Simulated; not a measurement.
WOF4: pressure series

Base system: WOF4 (space group I4, No. 79; a cell from a computed database, its experimental status unchecked; made of chains).

```
CELL_PARAMETERS angstrom
     -3.60514     3.60514     1.96720
      3.60514    -3.60514     1.96720
      3.60514     3.60514    -1.96720
ATOMIC_POSITIONS crystal
  W  0.00017 0.00017 0.00000
  O  0.55944 0.55944 0.00000
  F  0.31526 0.99553 0.16013
  F  0.15513 0.31526 0.31973
  F  0.83540 0.15513 0.83987
  F  0.99553 0.83540 0.68027
```

Cell and atoms are relaxed at each pressure.

Calculations: PBEsol (PAW, no spin-orbit coupling).

Notes on the quantities. band gap: an upper bound: an edge found on the path is not a true extremum; the base alone; enthalpy: H = E + PV relative to the base's energy.

```json
[
 {"case": "base", "band gap": "4.70 eV", "c/a ratio": "0.546", "volume per atom": "17.05 Å³", "enthalpy": "–"},
 {"case": "pressure 0.9 GPa", "band gap": "4.63 eV", "c/a ratio": "0.594", "volume per atom": "14.28 Å³", "enthalpy": "+0.09 eV/atom"},
 {"case": "pressure 2.1 GPa", "band gap": "4.55 eV", "c/a ratio": "0.615", "volume per atom": "13.19 Å³", "enthalpy": "+0.19 eV/atom"},
 {"case": "pressure 4.5 GPa", "band gap": "4.44 eV", "c/a ratio": "0.636", "volume per atom": "12.15 Å³", "enthalpy": "+0.38 eV/atom"}
]
```

With W present, leaving out spin-orbit coupling can change the band edges. Load acts through the strain it causes; cell and atoms are relaxed under it. No phonon test of stability was made. No dispersion term is included in the PBEsol runs.
